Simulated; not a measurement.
**SnS2: isotropic strain −2.12 %**

Consider SnS2 in the CdI2 type structure (space group P-3m1, No. 164; a = 3.6609 Å, c = 5.9642 Å; layered, stacked along the Cartesian z axis).

Perturbation: an isotropic linear strain of −2.12 %, atoms relaxed at fixed cell.

Computed with Kohn–Sham DFT with the r2SCAN+rVV10 functional, run with PAW and 500 eV plane waves, no spin-orbit coupling. k-mesh 10×10×6 (Γ-centred); smearing 0.05 eV (Fermi–Dirac).

```tsv
quantity	base	changed	shift
volume per atom	23.07 Å³	21.64 Å³	-1.437 Å³
space group	P-3m1 (No. 164)	P-3m1 (No. 164)	–
shortest interatomic distance	2.571 Å	2.547 Å	-0.0247 Å
energy relative to the base (free energy F)	0 meV/atom	+15 meV/atom	+15 meV/atom
pressure (mean of the normal stresses, compression positive)	0.00 GPa	3.45 GPa	+3.45 GPa
band gap	1.76 eV	1.78 eV	+0.02 eV
gap character	indirect, Γ → L–M (33 % along)	indirect, K–Γ (73 % along) → L–M (33 % along)	–
smallest direct gap	2.23 eV	2.29 eV	+0.066 eV
largest internal atomic displacement	–	0.052 Å	–
```

Final structure:

```xyz
3
Lattice="3.5833 0.0000 0.0000 -1.7916 3.1032 0.0000 0.0000 0.0000 5.8377" Properties=species:S:1:pos:R:3 pbc="T T T"
Sn     0.0000     0.0000     0.0000
S      0.0000     2.0688     1.4851
S      1.7916     1.0344     4.3526
```

Stability against distortions was not tested.
